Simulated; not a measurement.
# A computed series for ZnF2: pressure series

Consider ZnF2 in the rutile structure (space group P4_2/mnm, No. 136; a = 4.801 Å, c = 3.175 Å).

Cell and atoms are relaxed at each pressure.

Calculations: plane-wave PAW DFT at the PBE level (unnamed code 420 eV), no spin-orbit coupling.

| pressure (GPa) | volume per atom (Å³/atom) |
|---|---|
| -2 | 12.481 |
| -1 | 12.332 |
| 0 | 12.197 |
| 0.9 | 12.085 |
| 4.5 | 11.691 |
| 9 | 11.287 |
| 15 | ? |
| 22.5 | 10.406 |
| 30 | 10.039 |

**Question.** Fit the third-order Birch–Murnaghan form P(V) = (3B₀/2)[(V₀/V)^(7/3) − (V₀/V)^(5/3)]·[1 + (3/4)(B₀′ − 4)((V₀/V)^(2/3) − 1)] (squares taken in P) to the rows shown and predict the withheld row.

**Answer.** Least squares on the printed values gives V₀ = 12.200 Å³/atom, B₀ = 95.7 GPa, B₀′ = 4.9; this predicts 10.846 Å³/atom, and the run gives 10.850 Å³/atom, 0.004 higher.

Load acts through the strain it causes; cell and atoms are relaxed under it. No phonon test of stability was made. No other phases were tried under pressure.
